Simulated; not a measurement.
**Response to strain in BN**

Start from BN (space group P6_3/mmc, No. 194; layered, stacked along the Cartesian z axis).

```
CELL_PARAMETERS angstrom
      2.50046     0.00000     0.00000
     -1.25023     2.16546     0.00000
      0.00000     0.00000     6.41169
ATOMIC_POSITIONS crystal
  B  0.66667 0.33333 0.25000
  B  0.33333 0.66667 0.75000
  N  0.33333 0.66667 0.25000
  N  0.66667 0.33333 0.75000
```

Cartesian axes are those of the cell as printed.

Strains are applied to the cell and any free atomic positions relax.

The values are results of DFT with PBEsol-D3(BJ), PAW potentials and a 420 eV plane-wave cutoff, without spin-orbit coupling, not measurements.

| case | volume per atom | smallest direct gap | band gap |
|---|---|---|---|
| base | 8.68 Å³ | 4.49 eV | 4.08 eV |
| uniaxial strain ε_zz = +0.60 % | 8.73 Å³ | 4.51 eV | 4.09 eV |
| uniaxial strain ε_zz = +1.20 % | 8.78 Å³ | 4.53 eV | 4.11 eV |
| uniaxial strain ε_zz = +1.80 % | 8.84 Å³ | 4.56 eV | 4.12 eV |
| uniaxial strain ε_zz = +2.40 % | 8.89 Å³ | … | … |
| uniaxial strain ε_zz = +3.00 % | 8.94 Å³ | 4.59 eV | 4.14 eV |

Some entries are withheld; estimate them.


- uniaxial strain ε_zz = +2.40 %, smallest direct gap: 4.58 eV
- uniaxial strain ε_zz = +2.40 %, band gap: 4.13 eV

Gaps are Kohn–Sham eigenvalue differences; semilocal functionals usually give less than the measured gap. Stability against distortions was not tested.
